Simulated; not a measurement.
The structure below was relaxed with r2SCAN (plane waves to 500 eV, PAW, scalar-relativistic without spin-orbit coupling), at pressure 100 GPa.

Space group Fm-3m (No. 225); a = b = c = 4.2320 Å, α = β = γ = 90.00°

```csv
atom,site,symmetry,x,y,z
O,4a,m-3m,0.0000,0.0000,0.0000
Cd,4b,m-3m,0.5000,0.5000,0.5000
```

**Question.** Write out a cell with all atoms.

**Answer.** 
```xyz
8
Lattice="4.2320 0.0000 0.0000 0.0000 4.2320 0.0000 0.0000 0.0000 4.2320" Properties=species:S:1:pos:R:3 pbc="T T T"
O      0.0000     0.0000     0.0000
Cd     2.1160     0.0000     0.0000
O      0.0000     2.1160     2.1160
Cd     2.1160     2.1160     2.1160
O      2.1160     0.0000     2.1160
Cd     0.0000     0.0000     2.1160
O      2.1160     2.1160     0.0000
Cd     0.0000     2.1160     0.0000
```
This is the conventional cell.

Load acts through the strain it causes; cell and atoms are relaxed under it. No phonon test of stability was made. Competing high-pressure phases were not computed. The cell was made from CdO in the rock salt structure (space group Fm-3m, No. 225) by this change: pressure 100 GPa.

The program is a quantum-chemistry and plane-wave code.
